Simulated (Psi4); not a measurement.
Psi4 1.11, PBE0/def2-svp: Sr(k2OAc)2 (CC1[O][Sr]2([O]C(C)=[O]->2)<-[O]=1), 15 atoms. The geometry is a generated start, not checked to be a minimum at this level.

```
Property                                              Value
--------------------------  -------------------------------
task                                                 energy
method                                                 pbe0
basis                                              def2-svp
memory                                                 3 GB
maxiter                                                 100
keys of the molecule block                      symmetry c1
scf_type                                       df (default)
e_convergence                               1e-06 (default)
d_convergence                               1e-06 (default)
dft_radial_points                              75 (default)
dft_spherical_points                          302 (default)
effective core potentials   those of the basis set, past Kr
basis functions                                         165
grid points                                          320344
```

```xyz
15

Sr    -0.0109    -0.0058    -0.0042
C     -0.0143     2.4906    -3.1213
C     -0.0141     1.5422    -1.9357
O     -0.5107     0.4074    -2.0835
O      0.4742     1.9391    -0.8586
H      0.8349     3.1627    -3.0518
H      0.0073     1.9212    -4.0449
H     -0.9319     3.0730    -3.0833
C      0.0355    -2.4841     3.1261
C      0.0183    -1.5412     1.9365
O     -0.9716    -0.7969     1.7841
O      0.9886    -1.5564     1.1526
H      1.0605    -2.6744     3.4277
H     -0.5423    -2.0571     3.9394
H     -0.4235    -3.4202     2.8168
```

With the defaults (diis = true, scf_initial_accelerator = adiis, damping_percentage = 0, diis_max_vecs = 10, guess = auto, which took SAD, soscf = false, soscf_start_convergence = 0.01, level_shift = 0, level_shift_cutoff = 0.01) it converges in 9 SCF iterations. One run each on 2 threads, with these changes:
- guess = sap
- diis = false, scf_initial_accelerator = none, damping_percentage = 60
- guess = gwh
- guess = core
- diis_max_vecs = 20
- level_shift = 0.1, level_shift_cutoff = 0.001
- soscf = true, soscf_start_convergence = 0.001
- guess = huckel
- scf_initial_accelerator = ediis

Q: Which runs fail or end elsewhere than the default run?

A: No convergence: diis = false, scf_initial_accelerator = none, damping_percentage = 60 (the run ends without SCF convergence in 100 iterations). The rest reach the solution of the defaults.

```json
[
 {"setting": "soscf = true, soscf_start_convergence = 0.001", "SCF iterations": "7", "JK calls": "18", "end": "same solution"},
 {"setting": "level_shift = 0.1, level_shift_cutoff = 0.001", "SCF iterations": "8", "JK calls": "9", "end": "same solution"},
 {"setting": "the defaults", "SCF iterations": "9", "JK calls": "10", "end": "same solution"},
 {"setting": "diis_max_vecs = 20", "SCF iterations": "9", "JK calls": "10", "end": "same solution"},
 {"setting": "scf_initial_accelerator = ediis", "SCF iterations": "9", "JK calls": "10", "end": "same solution"},
 {"setting": "guess = huckel", "SCF iterations": "10", "JK calls": "34", "end": "same solution"},
 {"setting": "guess = gwh", "SCF iterations": "16", "JK calls": "16", "end": "same solution"},
 {"setting": "guess = core", "SCF iterations": "17", "JK calls": "17", "end": "same solution"},
 {"setting": "guess = sap", "SCF iterations": "18", "JK calls": "18", "end": "same solution"},
 {"setting": "diis = false, scf_initial_accelerator = none, damping_percentage = 60", "SCF iterations": "100", "JK calls": "101", "end": "no convergence"}
]
```

An SOSCF iteration holds several JK calls; a Hückel guess adds calls on atoms.
